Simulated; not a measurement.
## AgI, thickness series

The reference is AgI in the wurtzite structure (space group P6_3mc, No. 186; a = 4.6852 Å, c = 7.6621 Å). Axes: x lies along a and z along c of the hexagonal cell.

Free-standing slabs (4 atom(s) a layer) normal to the y axis with 15 Å of vacuum; in-plane cell held at bulk.

Computed with an electronic-structure code, PBE, PAW, cutoff 420 eV, no SOC.

Notes on the quantities. layer's space group: with vacuum.

```json
[
 {"variant": "base", "layer's space group": "–", "band gap": "1.37 eV", "shortest interatomic distance": "2.870 Å", "change of the spacing d23 from its bulk value of 2.705 Å": "–", "thickness between the outermost nuclei": "–"},
 {"variant": "1 layer", "layer's space group": "Pmn2_1 (No. 31)", "band gap": "2.02 eV", "shortest interatomic distance": "2.767 Å", "change of the spacing d23 from its bulk value of 2.705 Å": "–", "thickness between the outermost nuclei": "1.91 Å"},
 {"variant": "2 layers", "layer's space group": "Pmc2_1 (No. 26)", "band gap": "?", "shortest interatomic distance": "?", "change of the spacing d23 from its bulk value of 2.705 Å": "?", "thickness between the outermost nuclei": "5.78 Å"},
 {"variant": "3 layers", "layer's space group": "Pmn2_1 (No. 31)", "band gap": "1.66 eV", "shortest interatomic distance": "2.734 Å", "change of the spacing d23 from its bulk value of 2.705 Å": "+1.0 %", "thickness between the outermost nuclei": "9.80 Å"},
 {"variant": "4 layers", "layer's space group": "Pmc2_1 (No. 26)", "band gap": "1.58 eV", "shortest interatomic distance": "2.732 Å", "change of the spacing d23 from its bulk value of 2.705 Å": "+1.0 %", "thickness between the outermost nuclei": "13.85 Å"}
]
```

Fill in the withheld entries from the trend.


- 2 layers, band gap: 1.78 eV
- 2 layers, shortest interatomic distance: 2.736 Å
- 2 layers, change of the spacing d23 from its bulk value of 2.705 Å: +2.1 %

Spin-orbit coupling, missing from the scalar runs, can matter with I. Semilocal Kohn–Sham gaps tend to fall short of experiment. Stability against distortions was not tested.
